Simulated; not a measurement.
Consider the energy of the reaction as written. Reaction: 4 cell B + 1/2 O2 (gas) → cell A. Negative: the products are lower in energy.

Cell A: a slab of MgB2 (P6/mmm) cut along (0001), 77 atoms, hexagonal cell of 6.15 Å (32.8 Å²), symmetry P3m1 within 0.02 Å, 22.1 Å thick under 16 Å of vacuum, in-plane vectors held at the crystal's; planes from bottom to top: Mg4 | B8 | Mg4 | B8 | Mg4 | B8 | Mg4 | B8 | Mg4 | B8 | Mg4 | B8 | Mg4 | O, its two faces unlike (dipole correction applied); added, foreign or displaced atoms, above the top plane: O bound to 3 Mg at 1.95 Å; spin state with PBE: run without spin, k-point mesh 4×4×1.
```
CELL_PARAMETERS angstrom
      6.15493     0.00000     0.00000
     -3.07746     5.33033     0.00000
      0.00000     0.00000    38.09667
ATOMIC_POSITIONS crystal
  Mg 0.00006 0.00012 0.21036
  B  0.33333 0.16667 0.25522
  B  0.16667 0.33333 0.25524
  Mg 0.00013 0.00026 0.30235
  B  0.33333 0.16667 0.34783
  B  0.16667 0.33333 0.34780
  Mg 0.99987 0.99975 0.39422
  B  0.33339 0.16661 0.44037
  B  0.16667 0.33333 0.44040
  Mg 0.99982 0.99963 0.48666
  B  0.33335 0.16665 0.53308
  B  0.16667 0.33333 0.53290
  Mg 0.00043 0.00085 0.57928
  B  0.33315 0.16685 0.62582
  B  0.16667 0.33333 0.62567
  Mg 0.00003 0.00005 0.67167
  B  0.33266 0.16734 0.71799
  B  0.16667 0.33333 0.71621
  Mg 0.00880 0.01760 0.76512
  Mg 0.00006 0.49994 0.21036
  B  0.33333 0.66666 0.25522
  B  0.16669 0.83335 0.25522
  Mg 0.00013 0.49987 0.30235
  B  0.33333 0.66666 0.34783
  B  0.16680 0.83340 0.34785
  Mg 0.99987 0.50013 0.39422
  B  0.33339 0.66678 0.44037
  B  0.16656 0.83328 0.44037
  Mg 0.99982 0.50018 0.48666
  B  0.33335 0.66670 0.53308
  B  0.16672 0.83336 0.53320
  Mg 0.00043 0.49957 0.57928
  B  0.33315 0.66630 0.62582
  B  0.16721 0.83360 0.62587
  Mg 0.00003 0.49997 0.67167
  B  0.33266 0.66532 0.71799
  B  0.16497 0.83248 0.71956
  Mg 0.00880 0.49120 0.76512
  Mg 0.50000 0.00000 0.21034
  B  0.83334 0.16667 0.25522
  B  0.66665 0.33331 0.25522
  Mg 0.50000 0.00000 0.30234
  B  0.83334 0.16667 0.34783
  B  0.66660 0.33320 0.34785
  Mg 0.50000 0.00000 0.39424
  B  0.83322 0.16661 0.44037
  B  0.66672 0.33344 0.44037
  Mg 0.50000 0.00000 0.48667
  B  0.83330 0.16665 0.53308
  B  0.66664 0.33328 0.53320
  Mg 0.50000 0.00000 0.57929
  B  0.83370 0.16685 0.62582
  B  0.66640 0.33279 0.62587
  Mg 0.50000 0.00000 0.67187
  B  0.83468 0.16734 0.71799
  B  0.66752 0.33503 0.71956
  Mg 0.50000 0.00000 0.76120
  Mg 0.49988 0.49994 0.21036
  B  0.83333 0.66667 0.25527
  B  0.66665 0.83335 0.25522
  Mg 0.49974 0.49987 0.30235
  B  0.83333 0.66667 0.34786
  B  0.66660 0.83340 0.34785
  Mg 0.50025 0.50013 0.39422
  B  0.83333 0.66667 0.44032
  B  0.66672 0.83328 0.44037
  Mg 0.50037 0.50018 0.48666
  B  0.83333 0.66667 0.53334
  B  0.66664 0.83336 0.53320
  Mg 0.49915 0.49957 0.57928
  B  0.83333 0.66667 0.62584
  B  0.66640 0.83360 0.62587
  Mg 0.49995 0.49997 0.67167
  B  0.83333 0.66667 0.71992
  B  0.66752 0.83248 0.71956
  Mg 0.48240 0.49120 0.76512
  O  0.16667 0.33333 0.79103
```

Cell B: a slab of MgB2 (P6/mmm) cut along (0001), 19 atoms, hexagonal cell of 3.08 Å (8.2 Å²), symmetry P6/mmm within 0.02 Å, 20.9 Å thick under 16 Å of vacuum, in-plane vectors held at the crystal's; planes from bottom to top: Mg | B2 | Mg | B2 | Mg | B2 | Mg | B2 | Mg | B2 | Mg | B2 | Mg; all atoms within 0.5 Å of the crystal's sites, in a cell too small to show a reconstruction; spin state with PBE: run without spin, k-point mesh 11×11×1.
```xyz
19
Lattice="3.0775 0.0000 0.0000 -1.5387 2.6652 0.0000 0.0000 0.0000 37.0980" Properties=species:S:1:pos:R:3 pbc="T T T"
Mg     0.0000     0.0000     8.0868
B      1.5387     0.8884     9.7618
B      0.0000     1.7768     9.7618
Mg     0.0000     0.0000    11.5247
B      1.5387     0.8884    13.2625
B      0.0000     1.7768    13.2625
Mg     0.0000     0.0000    15.0257
B      1.5387     0.8884    16.7910
B      0.0000     1.7768    16.7910
Mg     0.0000     0.0000    18.5490
B      1.5387     0.8884    20.3070
B      0.0000     1.7768    20.3070
Mg     0.0000     0.0000    22.0723
B      1.5387     0.8884    23.8354
B      0.0000     1.7768    23.8354
Mg     0.0000     0.0000    25.5732
B      1.5387     0.8884    27.3361
B      0.0000     1.7768    27.3361
Mg     0.0000     0.0000    29.0111
```

Reference: an isolated O2 molecule (triplet) in a box of 11 × 11 × 13 Å.

Plane-wave PAW calculations with the program, its default PAW set, cutoff 420 eV, 500 eV for r2SCAN. The structures are at rest with PBE, within the held lattices; other levels are single points on them. Neutral cells; Fermi-Dirac smearing of at most 0.05 eV in the solids, energies taken to zero width. The lattices are those relaxed with PBE, so at other levels the solids can be strained, which adds to the spread. Larger cells are relaxed from a start prepared with the learned potential CHGNet, on a coarser mesh till forces fall under 0.03 eV/Å, which some starts already meet. A dispersion term (D3(BJ), or D4 for r2SCAN) was computed beside these levels and is taken off wherever the name lacks it. The PAW files were made for PBE and serve at the other functionals too. Space groups of crystals are read within 0.01 Å. No zero-point or thermal terms. No structure search was made; lower ones may exist. No correction for cell size. The cells' k-point meshes differ in density, so the last digit is unsettled. Cell A has symmetry P3m1 within 0.02 Å and got no random move, so less symmetric positions, which may lie lower, weren't tried.

### Question
Predict the value from PBE.

### Answer
-3.66 eV, for 4 cell B + 1/2 O2 (gas) → cell A.

### Question
What do the other levels give, and how wide is the spread?

### Answer
```tsv
Method	value (eV)	less PBE
r2SCAN	-3.89	-0.23
```

The levels shown span 0.23 eV, from r2SCAN (-3.89) to PBE (-3.66).
